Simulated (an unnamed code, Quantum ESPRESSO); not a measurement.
An unnamed-code input for a self-consistent single point of Yb (Fm-3m, 1 atom in the cell) (DFT, PBE, plane waves, PAW files):

Unnamed-code input:
```yaml
# Yb
crystal:
  lattice:
    - [0.000000, 2.670133, 2.670133]
    - [2.670133, 0.000000, 2.670133]
    - [2.670133, 2.670133, 0.000000]
  atoms:
    - { symbol: Yb, position_ang: [0.000000, 0.000000, 0.000000] }
basis:
  ecutwfc: 420.0
kpoints:
  mp_grid:
    grid: [10, 10, 10]
hamiltonian:
  xc: pbe
  pseudopotentials:
    paw: { folder: ./paw }
    kind: paw
scf:
  occupations:
    method: fermi_dirac
    width: 0.1
output:
  forces: true
  eigenvalues: true
  stress: true
```

Question: Translate this input to Quantum ESPRESSO.

Answer: One input that does it (others would too):

```fortran
&CONTROL
  calculation = 'scf',
  prefix = 'Yb',
  outdir = './tmp',
  pseudo_dir = './',
  tprnfor = .true.,
  tstress = .true.,
/
&SYSTEM
  ibrav = 0,
  nat = 1,
  ntyp = 1,
  ecutwfc = 50,
  ecutrho = 400,
  occupations = 'smearing',
  smearing = 'fermi-dirac',
  degauss = 0.0073499,
/
&ELECTRONS
  conv_thr = 1.0d-10,
  mixing_beta = 0.7,
/
ATOMIC_SPECIES
Yb   173.0540  Yb.GGA-PBE-paw-v1.0.UPF
ATOMIC_POSITIONS {crystal}
Yb    0.00000000    0.00000000    0.00000000
K_POINTS {automatic}
10 10 10  0 0 0
CELL_PARAMETERS {angstrom}
   0.00000000     2.67013300     2.67013300
   2.67013300     0.00000000     2.67013300
   2.67013300     2.67013300     0.00000000
```

Basis settings and potentials, where a program has them, do not carry over. This input uses DFT, PBE, plane waves, SSSP 1.1.2 efficiency (PBE) pseudopotentials. Both were run: pressure -1.09 GPa in the unnamed code and -1.90 in Quantum ESPRESSO. The unnamed code's pressure is the one without its finite-basis correction.

On Quantum ESPRESSO: the starting cell comes from a database of computed structures (which also holds hypothetical and non-ambient phases and stackings), without a prior relaxation at this level. For this run, on top of that: lattice scaled by 0.98. Spin polarisation is off.

On the unnamed code: the starting cell comes from a database of computed structures (which also holds hypothetical and non-ambient phases and stackings), without a prior relaxation at this level. For this run, on top of that: lattice scaled by 0.98. Spin polarisation is off.
